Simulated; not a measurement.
Registries of germanene on germanene (germanene a predicted or substrate-bound sheet, here free); energies are over the lowest registry tried, which need not be among these:

A. parallel, shifted by (2/3,1/3); facing atoms over hollows or bridges
B. antiparallel, shifted by (1/3,2/3); one facing atom over a hollow, the other in line with the far atom of the other sheet
C. parallel, no shift; every atom in line with an atom of the other sheet

Values marked by level come from PBE+D3(BJ) (plane waves to 420 eV, PAW); PBE (plane waves to 420 eV, PAW); r2SCAN (plane waves to 500 eV, PAW). Geometries and values that name no level are of the first. The in-plane lattice is held at 4.02 Å in every registry, and only the atoms relax. Scalar-relativistic, without spin–orbit coupling. A dipole correction is on.

Problem. Order them by energy over the lowest registry, lowest first.

Solution. C (0.0 meV/Å²), B (12.7 meV/Å²), A (27.2 meV/Å²)
